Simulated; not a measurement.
A computed series for BaTiO3: carrier doping

Base system: BaTiO3 (space group P4mm, No. 99; a = 3.972 Å, c = 4.113 Å).

Carriers are added at fixed cell with a uniform background; the Fermi–Dirac width is that of 300 K.

Calculations: r2SCAN (PAW, no SOC).

Notes on the quantities. Fermi level from band edge: Fermi level relative to the doped band's edge (positive inside the band; to 0.05 eV). Largest internal atomic displacement: how far an atom moves from its place in the undoped crystal, not the size of the polar distortion. With electrons at 1.0×10^22 cm⁻³ and above, the polar distortion is gone and the atoms sit in the centrosymmetric P4/mmm structure.

| change | Fermi level from band edge | largest internal atomic displacement | gap between the host's bands |
|---|---|---|---|
| undoped | – | – | 2.23 eV |
| electrons 2.0×10^21 cm⁻³ | +0.35 eV | 0.015 Å | 2.37 eV |
| electrons 3.0×10^21 cm⁻³ | +0.30 eV | 0.045 Å | 2.42 eV |
| electrons 1.0×10^22 cm⁻³ | +0.65 eV | 0.128 Å | 2.90 eV |
| electrons 2.0×10^22 cm⁻³ | +1.10 eV | 0.128 Å | 3.63 eV |
| holes 2.0×10^21 cm⁻³ | +0.20 eV | 0.006 Å | 2.36 eV |
| holes 3.0×10^21 cm⁻³ | +0.25 eV | 0.006 Å | 2.40 eV |
| holes 1.0×10^22 cm⁻³ | +0.35 eV | 0.015 Å | 2.56 eV |
| holes 2.0×10^22 cm⁻³ | +0.45 eV | 0.043 Å | 2.72 eV |

Charged cell with a jellium background: band edges are those of the host's band count, and energies are not comparable with the neutral cell. Relaxations can't break the symmetry they start with, and stability was not tested. No spin polarisation for BaTiO3.
